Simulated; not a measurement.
monolayer 1H MoSe2 under biaxial strain, atoms relaxed at each strain; no spin-orbit coupling. Depth of the conduction edge below the vacuum level, read on the runs' k-meshes; the valley that forms the edge may change with strain.

Computed with PBE (plane waves to 420 eV, PAW).

```json
[
 {"run": "-4 %", "strain (%)": "-4", "conduction edge below vacuum (eV)": "3.74"},
 {"run": "-2 %", "strain (%)": "-2", "conduction edge below vacuum (eV)": "3.71"},
 {"run": "+0 %", "strain (%)": "0", "conduction edge below vacuum (eV)": "3.87"},
 {"run": "+2 %", "strain (%)": "2", "conduction edge below vacuum (eV)": "4.16"},
 {"run": "+4 %", "strain (%)": "4", "conduction edge below vacuum (eV)": "?"},
 {"run": "+6 %", "strain (%)": "6", "conduction edge below vacuum (eV)": "4.66"}
]
```

Fit a straight line y = a·x + b by least squares to the 5 complete rows (x: strain (%); y: conduction edge below vacuum (eV)).

the means are x̄ = 0.40 and ȳ = 4.0280; Σ(x − x̄)² = 59.200 and Σ(x − x̄)(y − ȳ) = 5.8440, so a = 0.099 and b = ȳ − a·x̄ = 3.989. The largest residual is 0.146. On average over this range the line lowers the edge by 0.099 eV for each 1 % of biaxial strain, but the rows don't follow a straight line: the depth falls slightly from -4 to -2 % and rises from there on, so the slope is no constant of the sheet.

What does the line predict for the withheld row, +4 %, and what did the calculation give?

the line gives 4.38; the calculation gave 4.42, a miss of 0.04. That is less than the largest residual of 0.146, and doesn't show that the trend is linear: the line crosses the curved data near this strain.
